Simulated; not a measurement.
Starting structure for the (331) surface of bcc Nb in its 1x1 cell, outermost plane spacing 0.38 Å in the ideal cut.

```xyz
28
Lattice="4.6823 0.0000 0.0000 2.3412 10.2049 0.0000 0.0000 0.0000 26.5000" Properties=species:S:1:pos:R:3 pbc="T T T"
Nb     2.3412     1.6113     8.1229
Nb     4.6823     3.2226     8.5027
Nb     2.3412     4.8339     8.8825
Nb     4.6823     6.4452     9.2622
Nb     2.3412     8.0565     9.6420
Nb     4.6823     9.6678    10.0218
Nb     4.6823     1.0742    10.4016
Nb     2.3412     2.6855    10.7814
Nb     4.6823     4.2968    11.1612
Nb     2.3412     5.9081    11.5410
Nb     4.6823     7.5194    11.9207
Nb     2.3412     9.1307    12.3005
Nb     2.3412     0.5371    12.6803
Nb     4.6823     2.1484    13.0601
Nb     2.3412     3.7597    13.4399
Nb     4.6823     5.3710    13.8197
Nb     2.3412     6.9823    14.1995
Nb     4.6823     8.5936    14.5793
Nb     0.0000     0.0000    14.9590
Nb     2.3412     1.6113    15.3388
Nb     4.6823     3.2226    15.7186
Nb     2.3412     4.8339    16.0984
Nb     4.6823     6.4452    16.4782
Nb     2.3412     8.0565    16.8580
Nb     4.6823     9.6678    17.2378
Nb     4.6823     1.0742    17.6175
Nb     2.3412     2.6855    17.9973
Nb     4.6823     4.2968    18.3771
```

The numbers are results of PBE (plane waves to 420 eV, PAW), not measurements.

Model: 28-atom slab, 10.3 Å thick at the start (thin: gaps and levels are the slab's own), 8x4x1 mesh, Fermi-Dirac 0.1 eV, dipole correction, all atoms relaxed; held to the part of the start's symmetry that mesh and held atoms allow; no spin, no spin-orbit, no U.

**Question.** Which atoms move most when this structure relaxes, how far, and what energy is gained?

**Answer.** the energy falls by 0.95 eV. Moves over a fifth of the largest (Å, atoms counted from 1):

| atom | Δx | Δy | Δz |
|---|---|---|---|
| Nb1 | 0.00 | 0.16 | 0.34 |
| Nb28 | 0.00 | -0.16 | -0.34 |
| Nb2 | 0.00 | 0.13 | 0.14 |
| Nb27 | 0.00 | -0.13 | -0.14 |
| Nb4 | 0.00 | 0.07 | 0.10 |
| Nb25 | 0.00 | -0.07 | -0.10 |
| Nb3 | 0.00 | 0.02 | 0.11 |
| Nb26 | 0.00 | -0.02 | -0.11 |
| Nb7 | 0.00 | 0.02 | -0.09 |
| Nb22 | 0.00 | -0.02 | 0.09 |
| Nb8 | 0.00 | 0.03 | 0.07 |
| Nb21 | 0.00 | -0.03 | -0.07 |

Path of the relaxation:

```json
[
 {"step": "1", "E − E_final (eV)": "0.951", "largest force component (eV/Å)": "1.710"},
 {"step": "2", "E − E_final (eV)": "0.189", "largest force component (eV/Å)": "0.499"},
 {"step": "3", "E − E_final (eV)": "0.033", "largest force component (eV/Å)": "0.175"},
 {"step": "4", "E − E_final (eV)": "0.007", "largest force component (eV/Å)": "0.051"},
 {"step": "5", "E − E_final (eV)": "0.002", "largest force component (eV/Å)": "0.025"},
 {"step": "6", "E − E_final (eV)": "0.000", "largest force component (eV/Å)": "0.010"}
]
```
